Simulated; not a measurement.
Start of a relaxation of (InP)6/(InAs)6 wurtzite (0001) superlattice on InP -1.0% (InP and InAs held in this type, which need not be the stable form):

```yaml
crystal:
  lattice:
    - [4.16492, 0.00000, 0.00000]
    - [-2.08246, 3.60692, 0.00000]
    - [0.00000, 0.00000, 43.06647]
  atoms:
    - { symbol: In, position: [0.33333, 0.66667, 0.00000] }
    - { symbol: P, position: [0.33333, 0.66667, 0.06068] }
    - { symbol: In, position: [0.66667, 0.33333, 0.08070] }
    - { symbol: P, position: [0.66667, 0.33333, 0.14138] }
    - { symbol: In, position: [0.33333, 0.66667, 0.16139] }
    - { symbol: P, position: [0.33333, 0.66667, 0.22207] }
    - { symbol: In, position: [0.66667, 0.33333, 0.24209] }
    - { symbol: P, position: [0.66667, 0.33333, 0.30277] }
    - { symbol: In, position: [0.33333, 0.66667, 0.32278] }
    - { symbol: P, position: [0.33333, 0.66667, 0.38347] }
    - { symbol: In, position: [0.66667, 0.33333, 0.40348] }
    - { symbol: P, position: [0.66667, 0.33333, 0.46416] }
    - { symbol: In, position: [0.33333, 0.66667, 0.48417] }
    - { symbol: As, position: [0.33333, 0.66667, 0.54882] }
    - { symbol: In, position: [0.66667, 0.33333, 0.57014] }
    - { symbol: As, position: [0.66667, 0.33333, 0.63480] }
    - { symbol: In, position: [0.33333, 0.66667, 0.65612] }
    - { symbol: As, position: [0.33333, 0.66667, 0.72077] }
    - { symbol: In, position: [0.66667, 0.33333, 0.74209] }
    - { symbol: As, position: [0.66667, 0.33333, 0.80674] }
    - { symbol: In, position: [0.33333, 0.66667, 0.82806] }
    - { symbol: As, position: [0.33333, 0.66667, 0.89271] }
    - { symbol: In, position: [0.66667, 0.33333, 0.91403] }
    - { symbol: As, position: [0.66667, 0.33333, 0.97868] }
```

The numbers are results of PBE (plane waves to 420 eV, PAW), not measurements. Scalar-relativistic, without spin–orbit coupling. Its k-point mesh 9×9×1, Fermi–Dirac width 0.01 eV.

Held fixed: cell quantities a, b, angles; free forces relaxed under 0.02 eV/Å.

Q: What does it relax into, and how much energy is released?

A: The energy falls by 0.268 eV, and the end has space group P3m1, which the start had and the run cannot lower.

```yaml
crystal:
  lattice:
    - [4.16492, 0.00000, 0.00000]
    - [-2.08246, 3.60692, 0.00000]
    - [0.00000, 0.00000, 42.89662]
  atoms:
    - { symbol: In, position: [0.33333, 0.66667, 0.00017] }
    - { symbol: P, position: [0.33333, 0.66667, 0.06025] }
    - { symbol: In, position: [0.66667, 0.33333, 0.08099] }
    - { symbol: P, position: [0.66667, 0.33333, 0.14118] }
    - { symbol: In, position: [0.33333, 0.66667, 0.16188] }
    - { symbol: P, position: [0.33333, 0.66667, 0.22209] }
    - { symbol: In, position: [0.66667, 0.33333, 0.24278] }
    - { symbol: P, position: [0.66667, 0.33333, 0.30299] }
    - { symbol: In, position: [0.33333, 0.66667, 0.32367] }
    - { symbol: P, position: [0.33333, 0.66667, 0.38390] }
    - { symbol: In, position: [0.66667, 0.33333, 0.40459] }
    - { symbol: P, position: [0.66667, 0.33333, 0.46486] }
    - { symbol: In, position: [0.33333, 0.66667, 0.48549] }
    - { symbol: As, position: [0.33333, 0.66667, 0.54775] }
    - { symbol: In, position: [0.66667, 0.33333, 0.57131] }
    - { symbol: As, position: [0.66667, 0.33333, 0.63348] }
    - { symbol: In, position: [0.33333, 0.66667, 0.65710] }
    - { symbol: As, position: [0.33333, 0.66667, 0.71925] }
    - { symbol: In, position: [0.66667, 0.33333, 0.74290] }
    - { symbol: As, position: [0.66667, 0.33333, 0.80503] }
    - { symbol: In, position: [0.33333, 0.66667, 0.82869] }
    - { symbol: As, position: [0.33333, 0.66667, 0.89079] }
    - { symbol: In, position: [0.66667, 0.33333, 0.91444] }
    - { symbol: As, position: [0.66667, 0.33333, 0.97649] }
```
